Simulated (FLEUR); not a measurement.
A self-consistent single point of BeSe (F-43m, 2 atoms in the cell) with FLEUR.

Method: PBE, all-electron FLAPW (FLEUR), scalar-relativistic valence.

```
BeSe
1.0
    0.00000     2.55715     2.55715
    2.55715     0.00000     2.55715
    2.55715     2.55715     0.00000
Be Se
1 1
Direct
  0.00000   0.00000   0.00000
  0.25000   0.25000   0.25000
```

Reference input (self-consistent single point, DFT, PBE, all-electron FLAPW (FLEUR), scalar-relativistic valence): Kmax = 4.4 1/bohr; GmaxXC = 17.6 1/bohr; xcFunctional = pbe; jspins = 1; l_soc = F; mode = hist; fermiSmearingEnergy = 0.00073499 Htr; mesh (inpgen div1-3) = 4 4 4; inpgen gamma flag = true; Gmax = 17.6 1/bohr; numbands = 0; maxIterBroyd = 15. This run's input differs from it in these lines:

```diff
@@ -14,3 +14,3 @@
 &comp jspins=1 /
-&kpt div1=4 div2=4 div3=4 gamma=t /
+&kpt div1=10 div2=10 div3=10 /
 &end /
```

The program printed (abridged):

```
 Iteration:     1   Distance:       7.49678221 me/bohr^3
 Iteration:     2   Distance:       7.07357672 me/bohr^3
 Iteration:     3   Distance:       0.81270514 me/bohr^3
 Iteration:     4   Distance:       0.61300062 me/bohr^3
 Iteration:     5   Distance:       0.11970381 me/bohr^3
   [... 5 lines left out ...]
 Iteration:    11   Distance:       0.00014523 me/bohr^3
 Iteration:    12   Distance:       0.00002701 me/bohr^3
 Iteration:    13   Distance:       0.00001065 me/bohr^3
 Iteration:    14   Distance:       0.00000067 me/bohr^3
 Run finished successfully
 Stop message:
   Structural relaxation: Done

[file out, last iteration]
             iter=     15
[...]
          total density-effective poten   -3.9153093970E+03
          total charge density-energy d   -9.0982996097E+01
 Updated energy parameters for spin:           1
[...]
 fermi energy and band-weighting factors:

[...]
FERMIE:
          first approx. to ef    (T=0)  :   0.197704 htr   (energy of the highest occ. eigenvalue)
          number of occ. states  (T=0)  :       1980
          first approx. to seigv (T=0)  : -15.145994 htr
          sum of weights of occ. states :   9.000000
          sum of semicore charge        :   0.000000 e
FERHIS:  Fermi-Energy by histogram:
          bandgap                     :   0.105794 htr
   [... lines left out ...]
          charge neutrality (T=0)     :   0.000000    (zero if the highest occ. eigenvalue is "entirely" occupied)
 Direct bandgap for spin            1 :    1.0241807402167069E-014  Htr
 ---->    free energy=                     -2445.0620701477 htr
   [... lines left out ...]
      extrapolation for T->0
 ---->    total electron energy=           -2445.0620701477 htr
 ***** TOTAL FORCES ON ATOMS *****
 TOTAL FORCE FOR ATOM TYPE=  1  X=  0.000   Y=  0.000   Z=  0.000
                       FX_TOT= 0.000000 FY_TOT= 0.000000 FZ_TOT= 0.000000
 TOTAL FORCE FOR ATOM TYPE=  2  X=  2.416   Y=  2.416   Z=  2.416
                       FX_TOT= 0.000000 FY_TOT= 0.000000 FZ_TOT= 0.000000
 Structural relaxation: Done
```

The run converged in 14 iterations. FLEUR gives forces in its relaxation mode, with a further iteration, so its stop message speaks of a relaxation. Against the reference run the free energy drops by 31.2 meV/atom and the gap on the mesh goes from 2.711 to 2.879 eV.

The starting cell has typed, rounded lattice constants, without a prior relaxation at this level. Its lattice was rescaled by up to half a per cent. Values depend on the basis (sphere radii, cutoffs, local orbitals), which need not be converged. Another mesh or the band path of this cell gives a smaller gap, so this value is not converged in the mesh. Without `gamma=t` the even 10×10×10 mesh skips Γ, where the valence band has its top, so it overestimates the gap although it is denser. The log's "Direct bandgap" of practically zero is a spurious printout: a direct gap can't be smaller than the band gap.

Cost on one core of a shared machine: roughly 3 min.
